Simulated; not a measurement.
Take K in the bcc (W type) structure (space group Im-3m, No. 229; a = 5.288 Å; relaxed with 0.1 eV smearing) as the base. Axes: x, y, z lie along the cube axes.

Calculations: Kohn–Sham DFT with the PBE functional, run with PAW and 420 eV plane waves, without spin-orbit coupling.

For the base:

```
Property   Result
--------  -------
Pressure  0.0 GPa
```

Now apply this change: a pure shear with ε_xy = ε_yx = 0.0114; the atoms relax in the strained cell.

**Question.** What does the calculation give for the energy relative to the base after the change?

**Answer.** The energy goes up by 0.3 meV/atom.

**Question.** Predict the new pressure.

**Answer.** The pressure (mean of the normal stresses, compression positive) remains 0.0 GPa.

Whether these cells are dynamically stable was not tested.
